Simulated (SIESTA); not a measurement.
**A self-consistent single point of KF (I4mm, 2 atoms in the cell) with SIESTA**

Method: GGA PBE, numerical atomic orbitals TZP, PseudoDojo PBE standard norm-conserving potentials (rewritten from UPF to PSML) (SIESTA 5.4.2).

Input:

```
# files in the folder: K.psml F.psml (PseudoDojo PBE standard)
SystemName  KF
SystemLabel KF

NumberOfAtoms                2
NumberOfSpecies              2
%block ChemicalSpeciesLabel
  1 19 K
  2 9 F
%endblock ChemicalSpeciesLabel
LatticeConstant              3.801936 Ang
%block LatticeVectors
     0.000000000    0.707106853    0.707106853
     0.707106853    0.000000000    0.707106853
     0.707106853    0.707106853    0.000000000
%endblock LatticeVectors
AtomicCoordinatesFormat      Fractional
%block AtomicCoordinatesAndAtomicSpecies
     0.009299000    0.009299000   -0.009299000  1
     0.500000000    0.500000000    0.500000000  2
%endblock AtomicCoordinatesAndAtomicSpecies

XC.functional                GGA
XC.authors                   PBE
PAO.BasisSize                TZP
PAO.EnergyShift              0.01 Ry
MeshCutoff                   350 Ry
%block kgrid.MonkhorstPack
    8   0   0  0.0
    0   8   0  0.0
    0   0   8  0.0
%endblock kgrid.MonkhorstPack
OccupationFunction           FD
ElectronicTemperature        0.05 eV

MaxSCFIterations             150
SCF.Mixer.Method             Pulay
SCF.Mixer.Weight             0.1
SCF.Mixer.History            8
SCF.DM.Tolerance             1.0E-04
Diag.ParallelOverK           true
WriteForces                  true
Charge.Mulliken              end
```

The program printed (abridged):

```
reinit: Reading from file input.fdf

reinit: System Name: KF
reinit: System Label: KF

coor:   Atomic-coordinates input format  =     Fractional

siesta: Atomic coordinates (Bohr) and species
siesta:      0.00000   0.00000   0.09448  1        1
siesta:      5.08029   5.08029   5.08029  2        2

siesta: System type = bulk

initatomlists: Number of atoms, orbitals, and projectors:      2    27    31

siesta: ******************** Simulation parameters ****************************
redata: Spin configuration                          = none
redata: Time-Reversal Symmetry                      = T
redata: Number of Atomic Species                    =        2
redata: Mesh Cutoff                                 =   350.0000 Ry
redata: Net charge of the system                    =     0.0000 |e|
redata: Min. number of SCF Iter                     =        0
redata: Max. number of SCF Iter                     =      150
redata: SCF convergence failure will abort job
redata: SCF mix quantity                            = Hamiltonian
redata: Mix DM or H after convergence               =   F
redata: Recompute H after scf cycle                 =   F
redata: Mix DM in first SCF step                    =   T
redata: No kicks to SCF
redata: DM Mixing Weight for Kicks                  =     0.5000
redata: Require Harris convergence for SCF          =   F
redata: Harris energy tolerance for SCF             =     0.000100 eV
redata: Require DM convergence for SCF              =   T
redata: DM tolerance for SCF                        =     0.000100
redata: Require EDM convergence for SCF             =   F
redata: EDM tolerance for SCF                       =     0.001000 eV
redata: Require H convergence for SCF               =   T
redata: Hamiltonian tolerance for SCF               =     0.001000 eV
redata: Require (free) Energy convergence for SCF   =   F
redata: (free) Energy tolerance for SCF             =     0.000100 eV
   [... lines left out ...]
diag: Parallel distribution                         =     1 x     1
diag: Used triangular part                          = Lower
diag: Absolute tolerance                            =  0.100E-15
diag: Orthogonalization factor                      =  0.100E-05
diag: Memory factor                                 =  1.0000

superc: Internal auxiliary supercell:     7 x     7 x     7  =     343
superc: Number of atoms, orbitals, and projectors:    686   9261  10633

                        Single-point calculation

superc: Internal auxiliary supercell:     7 x     7 x     7  =     343
superc: Number of atoms, orbitals, and projectors:    686   9261  10633

outcell: Unit cell vectors (Ang):
        0.000000    2.688375    2.688375
        2.688375    0.000000    2.688375
        2.688375    2.688375    0.000000

outcell: Cell vector modules (Ang)   :    3.801936    3.801936    3.801936
outcell: Cell angles (23,13,12) (deg):     60.0000     60.0000     60.0000
outcell: Cell volume (Ang**3)        :     38.8597
new_DM -- step:     1
Initializing Density Matrix...

Attempting to read DM from file... Failed...
DM filled with atomic data:

InitMesh: MESH = 36 x 36 x 36 = 46656
InitMesh: Mesh cutoff (required, used) =   350.000   371.697 Ry

stepf: Fermi-Dirac step function
        iscf     Eharris(eV)        E_KS(eV)     FreeEng(eV)     dDmax    Ef(eV) dHmax(eV)
   scf:    1    -1488.291085    -1489.268738    -1489.268738  2.414867 -6.485484  7.679747
   scf:    2    -1490.051036    -1489.676292    -1489.676292  0.092676 -6.782715  5.809214
   scf:    3    -1490.388918    -1490.239974    -1490.239974  0.372297 -5.893245  0.763313
   scf:    4    -1489.756931    -1490.083532    -1490.083532  0.520279 -8.086649  3.344175
   scf:    5    -1490.357111    -1490.249872    -1490.249872  0.177756 -4.517848  0.934121
   scf:    6    -1490.268454    -1490.260290    -1490.260290  0.039454 -4.553821  0.460508
   scf:    7    -1490.265493    -1490.263603    -1490.263603  0.041231 -4.513048  0.086975
   scf:    8    -1490.263728    -1490.263670    -1490.263670  0.003156 -4.501755  0.057135
mix: Pulay -- inversion failed, > SVD [rank/size] 3 / 7
   scf:    9    -1490.263742    -1490.263726    -1490.263726  0.004892 -4.513046  0.004002
mix: Pulay -- inversion failed, > SVD [rank/size] 3 / 7
   scf:   10    -1490.263726    -1490.263726    -1490.263726  0.000411 -4.513368  0.000148
mix: Pulay -- inversion failed, > SVD [rank/size] 4 / 7
   scf:   11    -1490.263726    -1490.263726    -1490.263726  0.000125 -4.513382  0.000278
mix: Pulay -- inversion failed, > SVD [rank/size] 4 / 7
   scf:   12    -1490.263726    -1490.263726    -1490.263726  0.000027 -4.513386  0.000087
SCF Convergence by DM+H criterion
max |DM_out - DM_in|         :     0.0000268201
max |H_out - H_in|      (eV) :     0.0000868649
SCF cycle converged after 12 iterations

Using DM_out to compute the final energy and forces

siesta: E_KS(eV) =            -1490.2637

siesta: E_KS - E_eggbox =     -1490.2637

siesta: Atomic forces (eV/Ang):
     1    0.000003    0.000003   -0.090720
     2   -0.000002   -0.000002    0.090718
   Tot    0.000001    0.000001   -0.000002
   Max    0.090720
   Res    0.052377    sqrt( Sum f_i^2 / 3N )
   Max    0.090720    constrained

Stress tensor Voigt[x,y,z,yz,xz,xy] (kbar):       10.23       10.23        8.64       -0.03       -0.03       -0.03
(Free)E + p*V (eV/cell)    -1490.4989
Target enthalpy (eV/cell)    -1490.2637

siesta: Program's energy decomposition (eV):
siesta: Ebs     =      -293.683242
siesta: Eions   =      2638.946611
siesta: Ena     =       695.348300
siesta: Ekin    =       725.982298
siesta: Enl     =        42.695255
siesta: Eso     =         0.000000
siesta: Edftu   =         0.000000
siesta: DEna    =        11.121685
siesta: DUscf   =         0.778334
siesta: DUext   =         0.000000
siesta: Ex      =      -306.823104
siesta: Ec      =       -20.419883
siesta: Exc     =      -327.242987
siesta: Eharris =     -1490.263726
siesta: Etot    =     -1490.263726
siesta: FreeEng =     -1490.263726

siesta: Atomic forces (eV/Ang):
siesta:      1    0.000003    0.000003   -0.090720
siesta:      2   -0.000002   -0.000002    0.090718
siesta: ----------------------------------------
siesta:    Tot    0.000001    0.000001   -0.000002

siesta: Stress tensor (static) (eV/Ang**3):
siesta:     0.006383   -0.000019   -0.000019
siesta:    -0.000019    0.006383   -0.000019
siesta:    -0.000019   -0.000019    0.005392

siesta: Cell volume =         38.859709 Ang**3

siesta: Pressure (static):
siesta:                Solid            Molecule  Units
siesta:          -0.00006592         -0.00008828  Ry/Bohr**3
siesta:          -0.00605284         -0.00810584  eV/Ang**3
siesta:          -9.69772049        -12.98699234  kBar

mulliken: Atomic and Orbital Populations:

Species: K
Atom  Qatom  Qorb
               3s      4s      4s      4s      3py     3pz     3px     4py
               4pz     4px
   1  8.502   1.860   0.069  -0.391   0.742   1.937   1.937   1.937   0.138
              0.137   0.138

Species: F
Atom  Qatom  Qorb
               2s      2s      2s      2py     2pz     2px     2py     2pz
               2px     2py     2pz     2px     3Pdxy   3Pdyz   3Pdz2   3Pdxz
               3Pdx2-y2
   2  7.498   1.767  -0.112   0.210   2.156   2.157   2.156  -0.209  -0.209
             -0.209  -0.071  -0.071  -0.071   0.000   0.000   0.002   0.000

              0.002

mulliken: Qtot =       16.000

Mulliken Atomic Populations:
Atom #   charge [q] valence [e]  Species
     1     0.497735    8.502265  K
     2    -0.497735    7.497735  F
 Total    -0.000000
```

The run converged in 12 iterations.

The starting cell has typed, rounded lattice constants, without a prior relaxation at this level. Its lattice was rescaled by up to half a per cent. One atom was moved a little off its site on purpose. Values carry the incompleteness of an atom-centred basis.

Cost on one core of a shared machine: roughly 30 s.
